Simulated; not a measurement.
Starting geometry of a relaxation of a model of amorphous In$_{24}$O$_{34}$, as a machine-learned potential (CHGNet) left it. It is a model cell: composition and starting density were chosen by hand, and all elements were melted together. Formal charges leave 4 electrons over.

```
CELL_PARAMETERS angstrom
      9.39921     0.00000     0.00000
      0.00000     9.39921     0.00000
      0.00000     0.00000     9.39921
ATOMIC_POSITIONS crystal
  In 0.24055 0.34764 0.45497
  In 0.60193 0.56543 0.24673
  In 0.54070 0.70151 0.90240
  In 0.82367 0.41354 0.98298
  In 0.70018 0.12858 0.75558
  In 0.28132 0.63505 0.17032
  In 0.75914 0.49371 0.63500
  In 0.37718 0.98643 0.66955
  In 0.36427 0.94858 0.32753
  In 0.89034 0.06601 0.17588
  In 0.16980 0.85125 0.92387
  In 0.52245 0.00550 0.08374
  In 0.88868 0.34532 0.36449
  In 0.57914 0.21841 0.44888
  In 0.45566 0.33706 0.88531
  In 0.44810 0.62128 0.57055
  In 0.84340 0.82564 0.81175
  In 0.03278 0.05215 0.51104
  In 0.91632 0.70492 0.14198
  In 0.19477 0.26105 0.11829
  In 0.12356 0.53909 0.79424
  In 0.05956 0.20386 0.81019
  In 0.08187 0.70427 0.49577
  In 0.71074 0.84380 0.44232
  O  0.21173 0.43550 0.25272
  O  0.76380 0.26475 0.57184
  O  0.55039 0.51060 0.75422
  O  0.23278 0.54138 0.58018
  O  0.73416 0.20142 0.27232
  O  0.22526 0.36081 0.88591
  O  0.09768 0.72759 0.27639
  O  0.21531 0.91553 0.50854
  O  0.64088 0.93079 0.87291
  O  0.58424 0.46660 0.45216
  O  0.95357 0.90273 0.02221
  O  0.38864 0.18395 0.04389
  O  0.73001 0.72758 0.62987
  O  0.47355 0.53446 0.06079
  O  0.04797 0.74541 0.72713
  O  0.39825 0.77053 0.73405
  O  0.10634 0.24269 0.59335
  O  0.92866 0.52844 0.48593
  O  0.71092 0.76071 0.23559
  O  0.90769 0.03643 0.72122
  O  0.98176 0.22943 0.02556
  O  0.37042 0.81895 0.03754
  O  0.21180 0.03511 0.81620
  O  0.42332 0.69843 0.35087
  O  0.66913 0.26841 0.92730
  O  0.82549 0.48900 0.19291
  O  0.04800 0.18536 0.30619
  O  0.37277 0.18932 0.37227
  O  0.48506 0.18715 0.68990
  O  0.93023 0.41875 0.78603
  O  0.11654 0.64215 0.00004
  O  0.89754 0.94181 0.37741
  O  0.77340 0.64816 0.94643
  O  0.53813 0.97777 0.48737
```

Computed with PBE, scalar-relativistic without spin-orbit coupling (plane waves to 420 eV, PAW). Sampling: one k-point at (1/4, 1/4, 1/4); Fermi-Dirac width 0.1 eV; no spin polarisation. The cell may change its volume and shape.

Neighbours within In-In 3.12 Å, In-O 2.84 Å, O-O 1.58 Å count as bonded. Two cations that share two anions don't count as bonded, nor two that share one unless they lie closer than In-In 3.04 Å.

**Question.** What does the relaxation do?

**Answer.** The energy falls by 41 meV/atom in 25 steps, and the largest force component goes from 0.75 to 0.011 eV/Å. Self-consistency was reached. The volume changes by +1.9 %, to 846.0 Å³ (the energy change holds a step of up to some meV/atom where a fresh plane-wave basis is taken at the new cell). Stress components of up to 0.0 GPa stay. Mean coordination at one set of cut-offs (metal atoms count anions alone where O, N, F or Cl are present): In 5.17 to 5.29, O 3.65 to 3.74.

**Question.** Which 12 atoms move most, and how (Å, apart from the cell's own change and a common shift)?

**Answer.** 
```tsv
atom	dx	dy	dz
O34	-0.82	-0.27	-0.64
In4	-0.12	-0.72	0.53
O43	0.24	-0.48	0.63
In13	0.70	0.31	0.29
O57	-0.65	0.27	0.36
O52	0.21	-0.26	0.68
O37	0.07	0.04	0.68
O49	0.02	0.48	-0.40
In7	0.17	-0.02	0.57
O50	0.53	-0.26	0.06
In24	0.19	-0.27	0.48
In12	-0.49	0.01	-0.31
```
